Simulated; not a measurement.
CH3 on the 1x1 (10-10) surface of wurtzite GaN (cut with top plane Ga + N), one in a 1x1 cell, started at the site 'top Ga'

Host crystal: wurtzite GaN, with a band gap (PBE, scalar-relativistic without spin-orbit coupling).

Calculation: PBE (plane waves to 420 eV, PAW).

Model: 20-atom slab, 9.3 Å thick at the start under the adsorbate (thin: gaps and levels are the slab's own), 6x4x1 mesh, Fermi-Dirac 0.01 eV, dipole correction, 8 atoms held, the rest relaxed; no symmetry held; spin-polarised, ending with about 1.0 μB a cell; orders that need a larger cell were not tried, no spin-orbit, no U, no dispersion correction. At the end it is bonded to Ga. In PBE it is, or lies within 0.03 eV of, the lowest of the starts that converged.

The adsorption energy against CH4(g) − ½ H2(g) is 1.34 eV and the gap of the slab on its k-mesh is 0.27 eV. The highest filled level below the top vacuum level comes out as 5.57 eV and the change of the step from the bottom to the top vacuum level, against the clean slab is -0.081 eV. The energy released by relaxation is 0.99 eV. The height of the binding atom over the mean of the host atoms within 0.3 Å of the top one is 1.926 Å. The magnetic moment of the cell is 1.00 μB. The nearest host atoms of the binding atom is Ga at 1.99 Å, N at 3.32 Å, N at 3.34 Å and the largest move of a host atom is 0.43 Å. The note is in the relaxation the adsorbate left its starting site by 0.7 Å and the cost comes out as around 12 core-minutes (rough).

A negative adsorption energy means that the adsorbate is more stable on the surface than in its reference.
